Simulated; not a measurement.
Consider the energy of the reaction as written. Reaction: 2 cell B + N2 (gas) → cell A. The sign is products less reactants.

Cell A: a slab of Mo (bcc, Im-3m) cut along (110), 16 atoms, oblique cell of 6.32 × 2.74 Å (14.1 Å²), symmetry Pm within 0.02 Å, 15.6 Å thick under 17 Å of vacuum, in-plane vectors held at the crystal's; planes from bottom to top: N | Mo2 × 7 | N; added, foreign or displaced atoms, above the top plane and below the bottom plane: two times N bound to 3 Mo at 1.93–2.05 Å; spin state with PBE: run without spin, k-point mesh 9×21×1.
```xyz
16
Lattice="6.3222 0.0000 0.0000 1.5806 2.2352 0.0000 0.0000 0.0000 32.0944" Properties=species:S:1:pos:R:3 pbc="T T T"
Mo     0.0288     0.0883     9.2867
Mo     3.1022    -0.0688     9.3627
Mo     4.7404    -0.0079    11.5916
Mo     1.5703    -0.0053    11.5578
Mo    -0.0140    -0.0105    13.8154
Mo     3.1616     0.0148    13.8138
Mo     4.7360     0.0054    16.0472
Mo     1.5743    -0.0008    16.0472
Mo    -0.0140    -0.0105    18.2790
Mo     3.1616     0.0148    18.2806
Mo     4.7404    -0.0079    20.5029
Mo     1.5703    -0.0053    20.5366
Mo     0.0288     0.0883    22.8078
Mo     3.1022    -0.0688    22.7318
N      1.6417     0.5459    23.8328
N      1.6417     0.5459     8.2616
```

Cell B: a slab of Mo (bcc, Im-3m) cut along (110), 7 atoms, oblique cell of 3.16 × 2.74 Å (7.1 Å²), symmetry Cmmm within 0.02 Å, 13.2 Å thick under 16 Å of vacuum, in-plane vectors held at the crystal's; planes from bottom to top: Mo × 7; all atoms within 0.5 Å of the crystal's sites, in a cell too small to show a reconstruction; spin state with PBE: run without spin, k-point mesh 18×21×1.
```
Mo
1.0
    3.16112     0.00000     0.00000
    1.58056     2.23525     0.00000
    0.00000     0.00000    29.41148
Mo
7
Cartesian
  0.00000   0.00000   8.09184
  1.58056   0.00000  10.22214
  0.00000   0.00000  12.46932
  1.58056   0.00000  14.70574
  0.00000   0.00000  16.94215
  1.58056   0.00000  19.18933
  0.00000   0.00000  21.31963
```

Reference: an isolated N2 molecule (singlet) in a box of 11 × 11 × 13 Å.

Plane-wave PAW calculations with the program, its PAW set soft_1, cutoff 420 eV, 500 eV for r2SCAN. The structures are at rest with PBE, within the held lattices; other levels are single points on them. Neutral cells; Fermi-Dirac smearing of at most 0.10 eV in the solids, energies taken to zero width. The lattices are those relaxed with PBE, so at other levels the solids can be strained, which adds to the spread. A dispersion term (D3(BJ), or D4 for r2SCAN) was computed beside these levels and is taken off wherever the name lacks it. Space groups of crystals are read within 0.01 Å. No zero-point or thermal terms. Cells are local rest points, mostly with their start's symmetry. The d electrons get no Hubbard U. No correction for cell size. Cell A has symmetry Pm within 0.02 Å and got no random move, so less symmetric positions, which may lie lower, weren't tried.

### Question
What value does PBE give?

### Answer
-2.64 eV, for 2 cell B + N2 (gas) → cell A.

### Question
How does the value move with the functional?

### Answer
| Level | value (eV) | less PBE |
|---|---|---|
| r2SCAN | -3.03 | -0.39 |

The levels shown span 0.39 eV, from r2SCAN (-3.03) to PBE (-2.64).
